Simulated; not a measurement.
Start from HfC in the rock salt structure (space group Fm-3m, No. 225; a = 4.651 Å; relaxed with 0.1 eV smearing). Axes: x, y, z lie along the cube axes.

The values are results of PBE (plane waves to 420 eV, PAW, no spin-orbit coupling), not measurements.

One change was made to it. Results:

```csv
quantity,base,after
energy relative to the base (free energy F),0 meV/atom,+200 meV/atom
band gap,zero,zero
```

Problem. What was done to the base?
A) uniaxial stress, 2 GPa tension along z
B) biaxial strain −1.62 %, plane normal [111]
C) isotropic strain −4.59 %

Solution. C, isotropic strain −4.59 %. For comparison, the energy relative to the base in the other runs: biaxial strain −1.62 %, plane normal [111] gives +11 meV/atom; uniaxial stress, 2 GPa tension along z gives +0.3 meV/atom.

Stability under load was not tested beyond the relaxation. The final runs are not spin-polarised.

The program is a first-principles code.
